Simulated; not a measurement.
Start from SnO₂ in the rutile structure (space group P4_2/mnm, No. 136; a = 4.7685 Å, c = 3.2114 Å). Axes: x, y, z lie along a, b, c of the conventional cell.

The values are results of PBEsol (plane waves to 420 eV, PAW, no spin-orbit coupling), earlier PAW set, not measurements.

Strains are applied to the cell and any free atomic positions relax.

One change was made to it. Results:

The band gap shrinks by 0.02 eV (0.92 eV → 0.90 eV); the energy rises by 20 meV/atom; the valence-band top at Γ (three highest levels, from the VBM) changes from 0.00, -0.77, -0.77 eV to 0.00, -0.75, -0.78 eV; the electron mass goes from 0.17 mₑ along c, 0.19 mₑ across (at Γ) to 0.17 mₑ along z, 0.19 mₑ across (at Γ).

### Question
Name the change that was made.
(A) uniaxial strain ε_zz = −0.67 %
(B) strain tensor (xx, yy, zz, yz, xz, xy) = (+0.50, +1.55, −3.50, −0.08, +0.79, +0.36) %
(C) tensor shear ε_yz = +3.83 %
(D) strain tensor (xx, yy, zz, yz, xz, xy) = (−1.01, −0.28, −0.67, +0.87, +1.56, +0.16) %

### Answer
C, tensor shear ε_yz = +3.83 %. For comparison, the band gap in the other runs: strain tensor (xx, yy, zz, yz, xz, xy) = (−1.01, −0.28, −0.67, +0.87, +1.56, +0.16) % gives 1.13 eV; uniaxial strain ε_zz = −0.67 % gives 1.02 eV; strain tensor (xx, yy, zz, yz, xz, xy) = (+0.50, +1.55, −3.50, −0.08, +0.79, +0.36) % gives 1.21 eV.

Masses are band curvatures over ±0.01 Å⁻¹ around the edge. No phonon test of stability was made.

The program is a code for electronic structure.
